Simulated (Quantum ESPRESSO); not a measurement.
## Quantum ESPRESSO run on CrI3 (R-3, 8 atoms in the cell): self-consistent single point

Method: PBE, SSSP 1.1.2 efficiency (PBE) pseudopotentials (plane waves; Quantum ESPRESSO 7.5).

Input as run:

```fortran
&control
  calculation = 'scf'
  prefix = 'CrI3'
  outdir = './out'
  pseudo_dir = './'
  tprnfor = .true.
  tstress = .true.
/
&system
  ibrav = 0
  nat = 8
  ntyp = 2
  ecutwfc = 50
  ecutrho = 400
  occupations = 'smearing'
  smearing = 'fd'
  degauss = 0.0073499
  nspin = 2
  starting_magnetization(1) = 0.214
/
&electrons
  conv_thr = 1.0d-10
  mixing_beta = 0.3
/
ATOMIC_SPECIES
Cr    51.9961  cr_pbe_v1.5.uspp.F.UPF
I    126.9045  I.pbe-n-kjpaw_psl.0.2.UPF
CELL_PARAMETERS angstrom
   3.25247070     1.87781484     5.98239200
  -3.25247070     1.87781484     5.98239200
   0.00000000    -3.75562967     5.98239200
ATOMIC_POSITIONS crystal
Cr    0.33333000    0.33333000    0.33333000
Cr    0.66667000    0.66667000    0.66667000
I     0.08800000    0.75500000    0.42100000
I     0.42100000    0.08800000    0.75500000
I     0.75500000    0.42100000    0.08800000
I     0.91200000    0.24500000    0.57900000
I     0.57900000    0.91200000    0.24500000
I     0.24500000    0.57900000    0.91200000
K_POINTS automatic
4 4 4  0 0 0
```

Output (repeated stretches shortened):

```
     Message from routine setup:
     using ibrav=0 with symmetry is DISCOURAGED, use correct ibrav instead
     G-vector sticks info
     --------------------
     sticks:   dense  smooth     PW     G-vecs:    dense   smooth      PW
     Sum        4637    2323    655               199895    70641   10677

     bravais-lattice index     =            0
     lattice parameter (alat)  =      13.3482  a.u.
     unit-cell volume          =    1479.4111 (a.u.)^3
     number of atoms/cell      =            8
     number of atomic types    =            2
     number of electrons       =        70.00
     number of Kohn-Sham states=           42
     kinetic-energy cutoff     =      50.0000  Ry
     charge density cutoff     =     400.0000  Ry
     scf convergence threshold =      1.0E-10
     mixing beta               =       0.3000
     number of iterations used =            8  plain     mixing
     Exchange-correlation= SLA  PW   PBX  PBC
                           (   1   4   3   4   0   0   0)

     crystal axes: (cart. coord. in units of alat)
               a(1) = (   0.460458   0.265846   0.846938 )
               a(2) = (  -0.460458   0.265846   0.846938 )
               a(3) = (   0.000000  -0.531691   0.846938 )

     reciprocal axes: (cart. coord. in units 2 pi/alat)
               b(1) = (  1.085875  0.626930  0.393575 )
               b(2) = ( -1.085875  0.626930  0.393575 )
               b(3) = (  0.000000 -1.253860  0.393575 )

     ./cr_pbe_v1.5.uspp.F.UPF
     Pseudo is Ultrasoft + core correction, Zval = 14.0
     Using radial grid of  857 points,  6 beta functions with:
     Q(r) pseudized with  8 coefficients,  rinner =    0.950   0.950   0.950
                                                       0.950   0.950

     ./I.pbe-n-kjpaw_psl.0.2.UPF
     Pseudo is Projector augmented-wave + core cor, Zval =  7.0
     Shape of augmentation charge: PSQ
   [... lines left out ...]
         2        Cr     tau(   2) = (   0.0000000   0.0000000   1.6938848  )
         3        I      tau(   3) = (  -0.3071256   0.0002658   1.0705299  )
         4        I      tau(   4) = (   0.1533326  -0.2661115   1.0705299  )
         5        I      tau(   5) = (   0.1537930   0.2658457   1.0705299  )
         6        I      tau(   6) = (   0.3071256  -0.0002658   1.4702847  )
         7        I      tau(   7) = (  -0.1533326   0.2661115   1.4702847  )
         8        I      tau(   8) = (  -0.1537930  -0.2658457   1.4702847  )

     number of k points=    14  Fermi-Dirac smearing, width (Ry)=  0.0073
                       cart. coord. in units 2pi/alat
        k(    1) = (   0.0000000   0.0000000   0.0000000), wk =   0.0156250
        k(    2) = (   0.0000000  -0.3134651   0.0983936), wk =   0.0937500
        k(    3) = (   0.0000000   0.6269301  -0.1967873), wk =   0.0468750
   [... 11 lines left out ...]

     Dense  grid:   199895 G-vectors     FFT dimensions: (  90,  90,  90)

     Smooth grid:    70641 G-vectors     FFT dimensions: (  64,  64,  64)

     Initial potential from superposition of free atoms

     starting charge      67.9995, renormalised to      70.0000

     negative rho (up, down):  7.980E-04 5.150E-04
     Self-consistent Calculation

     iteration #  1     ecut=    50.00 Ry     beta= 0.30
     Davidson diagonalization with overlap
     ethr =  1.00E-02,  avg # of iterations =  2.2

     negative rho (up, down):  4.115E-04 8.293E-04

     total energy              =   -2624.18778680 Ry
     estimated scf accuracy    <       1.33129984 Ry

     total magnetization       =     5.82 Bohr mag/cell
     absolute magnetization    =     6.59 Bohr mag/cell

     iteration #  2     ecut=    50.00 Ry     beta= 0.30
     Davidson diagonalization with overlap
     ethr =  1.90E-03,  avg # of iterations =  4.1

     negative rho (up, down):  3.839E-04 1.556E-03

     total energy              =   -2624.43346688 Ry
     estimated scf accuracy    <       2.00116676 Ry

     total magnetization       =     5.92 Bohr mag/cell
     absolute magnetization    =     6.20 Bohr mag/cell

     iteration #  3     ecut=    50.00 Ry     beta= 0.30
     Davidson diagonalization with overlap
     ethr =  1.90E-03,  avg # of iterations =  2.2

   [... lines left out ...]
     ethr =  1.41E-11,  avg # of iterations =  3.4

     negative rho (up, down):  2.379E-07 8.588E-03

     total energy              =   -2624.61346281 Ry
     estimated scf accuracy    <          1.3E-09 Ry

     total magnetization       =     6.00 Bohr mag/cell
     absolute magnetization    =     7.05 Bohr mag/cell

     iteration # 16     ecut=    50.00 Ry     beta= 0.30
     Davidson diagonalization with overlap
     ethr =  1.92E-12,  avg # of iterations =  2.6

     negative rho (up, down):  2.367E-07 8.588E-03

     Magnetic moment per site  (integrated on atomic sphere of radius R)
     atom   1 (R=0.157)  charge= 12.4254  magn=  2.9111
     atom   2 (R=0.157)  charge= 12.4254  magn=  2.9111
     atom   3 (R=0.157)  charge=  4.0068  magn= -0.0472
     atom   4 (R=0.157)  charge=  4.0068  magn= -0.0472
     atom   5 (R=0.157)  charge=  4.0068  magn= -0.0472
     atom   6 (R=0.157)  charge=  4.0068  magn= -0.0472
     atom   7 (R=0.157)  charge=  4.0068  magn= -0.0472
     atom   8 (R=0.157)  charge=  4.0068  magn= -0.0472
     End of self-consistent calculation

 ------ SPIN UP ------------

          k = 0.0000 0.0000 0.0000 (  8821 PWs)   bands (ev):

   -65.1409 -65.1405 -36.5007 -36.4992 -36.4938 -36.4938 -36.4885 -36.4885
    -6.4266  -4.8371  -4.6589  -4.6589  -4.6400  -4.6400   1.8206   2.7194
     2.9869   2.9869   3.0820   3.0820   3.4443   4.2683   4.4027   4.7732
     4.7732   4.9634   4.9634   6.0859   6.0859   6.4618   6.4874   6.7843
     6.7843   7.1723   7.1723   7.6246   7.6246   7.8786   8.9458   8.9458
     8.9823   8.9823

          k = 0.0000-0.3135 0.0984 (  8832 PWs)   bands (ev):

   -65.1409 -65.1405 -36.5006 -36.4994 -36.4939 -36.4932 -36.4891 -36.4883
    -6.2156  -4.9974  -4.7987  -4.7855  -4.6455  -4.5879   2.0805   2.3290
     2.6776   2.9811   3.0460   3.8819   4.1849   4.5178   4.5605   4.7482
     4.9775   5.0317   5.2915   5.7410   5.9346   6.2517   6.4403   6.6635
     6.7509   6.7946   6.9065   7.1553   7.3640   7.6856   8.6506   8.8830
     9.0763   9.2196

   [... 12 blocks of this kind left out ...]

 ------ SPIN DOWN ----------

          k = 0.0000 0.0000 0.0000 (  8821 PWs)   bands (ev):

   -62.0105 -62.0100 -33.4563 -33.4542 -33.3934 -33.3934 -33.3868 -33.3868
    -6.4284  -4.8769  -4.6959  -4.6959  -4.6813  -4.6813   2.0101   3.0085
     3.0738   3.0738   3.2558   3.2558   3.5144   4.4219   4.4816   5.4139
     5.4139   5.4992   5.4992   6.8152   6.8152   7.5834   7.5834   7.8417
     9.2649   9.3115   9.3115   9.4893   9.6381   9.6381  10.2287  10.2287
    10.4452  10.4452

          k = 0.0000-0.3135 0.0984 (  8832 PWs)   bands (ev):

   -62.0105 -62.0101 -33.4560 -33.4545 -33.3937 -33.3927 -33.3875 -33.3865
    -6.2208  -5.0306  -4.8349  -4.8234  -4.6845  -4.6256   2.2755   2.5226
     2.7458   3.0942   3.2264   4.1146   4.4329   4.8544   4.9919   5.1165
     5.2911   5.4636   5.7462   6.1551   6.4845   6.7747   7.2306   7.4331
     9.1556   9.2183   9.4594   9.6231   9.7060   9.7693  10.0265  10.1531
    10.3932  10.6225

   [... 12 blocks of this kind left out ...]

     the Fermi energy is     8.0703 ev

!    total energy              =   -2624.61346284 Ry
   [... lines left out ...]
     one-center paw contrib.   =   -1923.16792609 Ry

     total magnetization       =     6.00 Bohr mag/cell
     absolute magnetization    =     7.05 Bohr mag/cell

     convergence has been achieved in  16 iterations

     negative rho (up, down):  2.367E-07 8.588E-03

     Forces acting on atoms (cartesian axes, Ry/au):

     atom    1 type  1   force =     0.00000000    0.00000000    0.00055695
     atom    2 type  1   force =     0.00000000    0.00000000   -0.00055695
     atom    3 type  2   force =    -0.00067856   -0.00485385   -0.01800088
     atom    4 type  2   force =     0.00454284    0.00183927   -0.01800088
     atom    5 type  2   force =    -0.00386427    0.00301458   -0.01800088
     atom    6 type  2   force =     0.00067856    0.00485385    0.01800088
     atom    7 type  2   force =    -0.00454284   -0.00183927    0.01800088
     atom    8 type  2   force =     0.00386427   -0.00301458    0.01800088

     Total force =     0.045705     Total SCF correction =     0.000018

     negative rho (up, down):  2.367E-07 8.588E-03
          total   stress  (Ry/bohr**3)                   (kbar)     P=       72.48
   0.00050567  -0.00000000  -0.00000000           74.39       -0.00       -0.00
   0.00000000   0.00050567  -0.00000000            0.00       74.39       -0.00
   0.00000000  -0.00000000   0.00046681            0.00       -0.00       68.67

   JOB DONE.
```

The run converged in 16 iterations.

The starting cell was generated: these elements placed on a structure prototype, without a prior relaxation; it need not be a known phase or ordering of this composition. Its lattice was rescaled by a random factor within 2.5 % of one. The magnetic order is the one reached from the typed start; others were not searched systematically. With a pressure of about 7 GPa the cell is away from its equilibrium volume at this level.

Cost on one core of a shared machine: roughly 5 min.
